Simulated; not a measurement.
GaN in the zinc blende type, held in plane at the (001) lattices named and relaxed along the normal at PBE; compressive side. Left out are strains over 5 %, unequal in-plane strains and gaps under 0.1 eV.

Values marked by level come from PBE (plane waves to 420 eV, PAW); HSE06 with spin-orbit coupling (plane waves to 420 eV, PAW). Geometries and values that name no level are of the first. Values not marked SOC have no spin–orbit coupling; PBE gaps are too small against experiment. HSE06 ran on meshes of its own (6×6×4, 5×5×4); its edges and gaps are taken over the mesh and over extra points off it, mostly where PBE has its edges.

```json
[
 {"in-plane lattice of": "SiC", "in-plane strain (%)": "-3.710", "HSE06+SOC gap (eV)": "2.88"},
 {"in-plane lattice of": "GaN -3 %", "in-plane strain (%)": "-3.000", "HSE06+SOC gap (eV)": "2.87"},
 {"in-plane lattice of": "AlN +1 %", "in-plane strain (%)": "-2.230", "HSE06+SOC gap (eV)": "2.84"},
 {"in-plane lattice of": "AlN +2 %", "in-plane strain (%)": "-1.260", "HSE06+SOC gap (eV)": "2.80"},
 {"in-plane lattice of": "GaN -1 %", "in-plane strain (%)": "-1.000", "HSE06+SOC gap (eV)": "2.79"},
 {"in-plane lattice of": "AlN +3 %", "in-plane strain (%)": "-0.2900", "HSE06+SOC gap (eV)": "withheld"},
 {"in-plane lattice of": "BP", "in-plane strain (%)": "0", "HSE06+SOC gap (eV)": "2.75"}
]
```

Problem. Fit y = a + b x to the rows shown by least squares, with x the second column and y the third, and predict the withheld row.

Solution. The fit gives a = 2.754 and b = -0.0365, with a root-mean-square miss of 0.005 on the rows shown. At x = -0.2900 it predicts 2.76; the run gives 2.76, a miss of 0.00.
